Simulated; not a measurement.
(CdS)16/(CuI)4 zinc blende (110) superlattice on InP (CdS held in this type, which need not be the stable form)

A (110) superlattice of 16 layers of CdS and 4 of CuI (both in the zinc blende type), in-plane lattice that of InP; the cell holds Cd16S16Cu4I4 (CdS held in this type, which need not be the stable form).

Method: PBE (plane waves to 420 eV, PAW). Spin–orbit coupling is left out; PBE gaps are too small against experiment; with elements this heavy it can move edges by tenths of an eV. Its k-point mesh 6×4×1, Fermi–Dirac width 0.01 eV.

- period: 42.14 Å
- in-plane lattice vector: 4.215 Å
- strain of bulk CdS held on this lattice, in plane and along the normal: +0.59 and +0.51 %, then -0.48 %
- strain of bulk CuI held on this lattice, in plane and along the normal: -1.96 and -2.04 %, then +1.73 %
- PBE gap of the superlattice over the mesh and listed points off it: under 0.05 eV, a closing that PBE's small gaps can cause
- band offsets: not given, since the middle of a layer isn't like its bulk (the averaged potential bends, or planes rumple or pair)

```xyz
40
Lattice="4.2148 0.0000 0.0000 0.0000 5.9557 0.0000 0.0000 0.0000 42.1420" Properties=species:S:1:pos:R:3 pbc="T T T"
Cd     0.0000     0.1532     0.1800
S      2.1074     1.5506    -0.0246
Cd     2.1074     3.0149     2.0862
S      0.0000     4.4877     2.1398
Cd     0.0000     0.0403     4.2303
S      2.1074     1.5174     4.1879
Cd     2.1074     3.0078     6.2847
S      0.0000     4.4850     6.2982
Cd     0.0000     0.0323     8.3854
S      2.1074     1.5087     8.3720
Cd     2.1074     3.0074    10.4622
S      0.0000     4.4837    10.4648
Cd     0.0000     0.0296    12.5518
S      2.1074     1.5059    12.5468
Cd     2.1074     3.0067    14.6336
S      0.0000     4.4830    14.6354
Cd     0.0000     0.0289    16.7211
S      2.1074     1.5052    16.7192
Cd     2.1074     3.0074    18.8028
S      0.0000     4.4837    18.8078
Cd     0.0000     0.0295    20.8925
S      2.1074     1.5059    20.8899
Cd     2.1074     3.0102    22.9692
S      0.0000     4.4865    22.9826
Cd     0.0000     0.0299    25.0700
S      2.1074     1.5072    25.0564
Cd     2.1074     3.0182    27.1243
S      0.0000     4.4952    27.1667
Cd     0.0000     0.0371    29.2684
S      2.1074     1.5099    29.2149
Cd     2.1074     3.1311    31.1747
S      0.0000     4.5284    31.3792
Cu     0.0000    -0.2527    33.2766
I      2.1074     1.3564    33.5518
Cu     2.1074     2.8562    35.7095
I      0.0000     4.3939    35.6121
Cu     0.0000    -0.1217    37.7872
I      2.1074     1.4160    37.8845
Cu     2.1074     2.7252    40.2201
I      0.0000     4.3343    39.9449
```
